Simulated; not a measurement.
The reference is Bi2Se3 in the Bi2Te3 type structure (space group R-3m, No. 166; a = 4.145 Å, c = 29.266 Å (hexagonal axes)). Axes: x lies along a and z along c of the hexagonal cell.

Level of theory: r2SCAN+rVV10, no SOC.

Base values:

* **Pressure**: 0.00 GPa
* **Electron mass**: 0.45 mₑ along c, 0.11 mₑ across (at Γ)

Modification: tensile biaxial strain of 2.47 % in the plane normal to [001], as in epitaxy on a mismatched substrate; the out-of-plane cell vector and the atoms relax.

Problem. What happens to the pressure?

Solution. The pressure (mean of the normal stresses, compression positive) goes from zero to -1.36 GPa.

Problem. How does this affect the valley order?

Solution. The valley order (the lowest conduction-band minima on the path, energy above the VBM, named in the base's zone) amounts to Γ 0.41 eV; L (1/2, 0, 0) 1.23 eV; F (1/2, 0, 1/2) 1.76 eV.

Problem. What happens to the electron mass?

Solution. The electron mass goes from 0.45 mₑ along c, 0.11 mₑ across (at Γ) to 0.47 mₑ out of plane, 0.11 mₑ in plane (at Γ).

With Bi present, leaving out spin-orbit coupling can change the band edges. The levels and masses belong to the bands next to the band gap. Masses are band curvatures over ±0.01 Å⁻¹ around the edge. Whether these cells are dynamically stable was not tested.
